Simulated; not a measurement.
SrO, response to strain

Base system: SrO in the rock salt structure (space group Fm-3m, No. 225; a = 5.1224 Å). Axes: x, y, z lie along the cube axes.

Strains are applied to the cell and any free atomic positions relax.

The values are results of DFT with PBEsol, PAW potentials and a 420 eV plane-wave cutoff, spin-orbit coupling left out, not measurements.

Notes on the quantities. energy relative to the base: free energy F.

```csv
uniaxial strain ε_zz (%),energy relative to the base (meV/atom)
-3,9.9
-2.5,?
-2,4.2
-1.5,2.3
-1,1.0
-0.5,0.2
0,0.0
```

Q: Fit ΔE = Aε² + Bε³ (ε in %) to the rows shown and predict the withheld row.

A: Least squares on the printed values gives A = 0.945 and B = -0.052 meV/atom (largest residual 0.0 meV/atom); this predicts 6.7 meV/atom, and the run gives 6.7 meV/atom, in agreement.

No phonon test of stability was made.
